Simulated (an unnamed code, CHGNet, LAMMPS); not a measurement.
# Ladder of methods for the lattice parameter a of L1₀ (CuAu-type) FePt

Reference value: 2.727 Å (measured, room temperature, not corrected to a static lattice, P4/mmm two-atom cell, a_fct/√2; as tabulated in Sawada et al. (2023), arXiv:2212.12065).

| level (code) | value (Å) |
|---|---|
| Lennard-Jones jacobson2022 (LAMMPS) | 2.728 |
| CHGNet 0.3.0 (CHGNet) | ___ |
| PBE (unnamed code) | 2.729 |
| rVV10 (unnamed code) | 2.752 |
| PBE0 (unnamed code) | 2.753 |

### Question
What belongs in the gaps?

### Answer

- CHGNet 0.3.0 (CHGNet), value (Å): 2.928. Its cell relaxed far from the L1₀ shape, towards the CsCl type (B2, where c = a in this two-atom cell): c is 3.254 Å, against 3.765 Å under PBE.

Differences against the reference: Lennard-Jones jacobson2022 +0.04 %, CHGNet 0.3.0 +7.37 %, PBE +0.07 %, rVV10 +0.92 %, PBE0 +0.95 %.

Leaving aside Lennard-Jones jacobson2022, which is fitted to the pure metals and whose a agrees by chance (its c is only 3.601 Å, against 3.765 Å under PBE): The reference is not for a static lattice or low temperature, so close values are not ranked against it. Off by more than 1.25 % (a bound picked here): CHGNet 0.3.0 (+7.37 %).

The reference has no zero-point or thermal correction, while the calculations are for a static lattice, so the differences are not the levels' errors alone. A static lattice is as a rule a little smaller than the measured one. Spin-polarised runs: PBE (parallel moments), rVV10 (parallel moments), PBE0 (parallel moments). Density-functional levels without +SOC have no spin–orbit coupling. Lennard-Jones jacobson2022: the pair parameters belong to the elements and are mixed by rule. Cutoffs and k meshes differ between the levels. The unnamed code's density-functional and Hartree–Fock values are scalar-relativistic unless marked +SOC, with PAW data made under PBE.

Empirical potentials (Lennard-Jones jacobson2022) are fitted to chosen data, which need not cover the solid at hand: agreement can be built in, and what lay outside the fit can be far off. Machine-learned potentials (CHGNet 0.3.0) are trained on DFT data, which may include these solids.

Differences are worked out from the printed values.

The unnamed code is a first-principles code.
